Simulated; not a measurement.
## A computed series for hypothetical R3c PbZrO3: pressure series

Base system: PbZrO₃ (space group R3c, No. 161; a hypothetical phase, not in the database extracts checked).

```yaml
crystal:
  lattice:
    - [2.92144, 1.68669, 4.80943]
    - [-2.92144, 1.68669, 4.80943]
    - [0.00000, -3.37338, 4.80943]
  atoms:
    - { symbol: Pb, position: [0.71491, 0.71491, 0.71491] }
    - { symbol: Pb, position: [0.21491, 0.21491, 0.21491] }
    - { symbol: Zr, position: [0.98503, 0.98503, 0.98503] }
    - { symbol: Zr, position: [0.48503, 0.48503, 0.48503] }
    - { symbol: O, position: [0.79266, 0.26501, 0.69211] }
    - { symbol: O, position: [0.26501, 0.69211, 0.79266] }
    - { symbol: O, position: [0.69211, 0.79266, 0.26501] }
    - { symbol: O, position: [0.29266, 0.19211, 0.76501] }
    - { symbol: O, position: [0.19211, 0.76501, 0.29266] }
    - { symbol: O, position: [0.76501, 0.29266, 0.19211] }
```

Cell and atoms are relaxed at each pressure.

Level of theory: PBEsol/PAW, no SOC.

Candidates:
(a) pressure 0.7 GPa
(b) pressure −2 GPa
(c) pressure 3 GPa

Before the change:

| Quantity | Value |
|---|---|
| Band gap | 2.95 eV |

**Question.** Order them by band gap, highest first.

**Answer.** (b) pressure −2 GPa (3.00 eV), (a) pressure 0.7 GPa (2.94 eV), (c) pressure 3 GPa (2.90 eV)

With Pb present, leaving out spin-orbit coupling can change the band edges. Load acts through the strain it causes; cell and atoms are relaxed under it. Whether these cells are dynamically stable was not tested.
